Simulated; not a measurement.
## A computed series for InP: response to strain

Start from InP in the zinc blende structure (space group F-43m, No. 216; a = 5.960 Å). Axes: x, y, z lie along the cube axes.

Strains are applied to the cell and any free atomic positions relax; under biaxial strain the out-of-plane vector relaxes too.

Computed with PBE, no SOC, earlier PAW set.

Notes on the quantities. pressure: mean of the normal stresses, compression positive; energy relative to the base: free energy F.

| case | pressure | band gap | energy relative to the base | shortest interatomic distance |
|---|---|---|---|---|
| base | 0.00 GPa | 0.44 eV | 0 meV/atom | 2.581 Å |
| biaxial strain −4.66 %, plane normal [001], relaxed out of plane | 3.03 GPa | 0.48 eV | +33 meV/atom | 2.544 Å |
| biaxial strain −0.72 %, plane normal [001], relaxed out of plane | 0.41 GPa | 0.45 eV | +0.7 meV/atom | 2.575 Å |
| biaxial strain −4.16 %, plane normal [111], relaxed out of plane | 4.05 GPa | 0.47 eV | +40 meV/atom | 2.523 Å |
| isotropic strain −2.14 % | 4.49 GPa | 0.79 eV | +22 meV/atom | 2.525 Å |
| isotropic strain −1.36 % | 2.69 GPa | 0.66 eV | +8.6 meV/atom | 2.546 Å |
| isotropic strain −1.21 % | 2.36 GPa | 0.64 eV | +6.8 meV/atom | 2.549 Å |
| uniaxial strain ε_yy = +3.36 % | -1.83 GPa | 0.20 eV | +7.9 meV/atom | 2.610 Å |
| uniaxial strain ε_zz = −1.40 % | 0.86 GPa | 0.47 eV | +1.4 meV/atom | 2.569 Å |
| tensor shear ε_xy = +1.22 % | 0.01 GPa | 0.36 eV | +2.0 meV/atom | 2.573 Å |

Semilocal Kohn–Sham gaps tend to fall short of experiment. Stability against distortions was not tested. The zero or small gap of InP under uniaxial strain ε_yy = +3.36 % can change with the level of theory.
